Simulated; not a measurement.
Stackings of GaN, each relaxed in full; most need not occur in nature. Hexagonality is the share of layers with hexagonal neighbours. Left out are stackings that lost their coordination; one stacking stands for each hexagonality.

Methods: PBE (plane waves to 420 eV, PAW); HSE06 (plane waves to 420 eV, PAW). Geometries and values that name no level are of the first. Scalar-relativistic, without spin–orbit coupling; PBE gaps are too small against experiment. HSE06 ran on meshes of its own (6×6×6, 6×6×3, 6×6×2); its edges and gaps are taken over the mesh and over extra points off it, mostly where PBE has its edges.

| polytype (h, c layers) | hexagonality (%) | energy over the cubic stacking (meV/atom) |
|---|---|---|
| 3C (c) | 0 | 0.0 |
| 10H (hccccccchc) | 20.00 | -1.1 |
| 8H (hccchccc) | 25.00 | -1.4 |
| 7H (hcccchc) | 28.60 | -1.6 |
| 18R (hcccch) | 33.30 | -1.8 |
| 10H (hcccchhcch) | 40.00 | -2.2 |
| 12R (hcch) | 50.00 | -2.7 |
| 7H (hcchhch) | 57.10 | -3.1 |
| 10H (hchhhchchc) | 60.00 | withheld |
| 9R (hch) | 66.70 | -3.7 |
| 8H (hchhhchh) | 75.00 | -4.1 |
| 15R (hchhh) | 80.00 | -4.3 |
| 2H (hh) | 100.0 | -5.3 |

Q: Fit y = a + b x to the rows shown by least squares, with x the second column and y the third, and predict the withheld row.

A: The fit gives a = -0.05 and b = -0.0534, with a root-mean-square miss of 0.04 on the rows shown. At x = 60.00 it predicts -3.3; the run gives -3.4, a miss of +0.1.
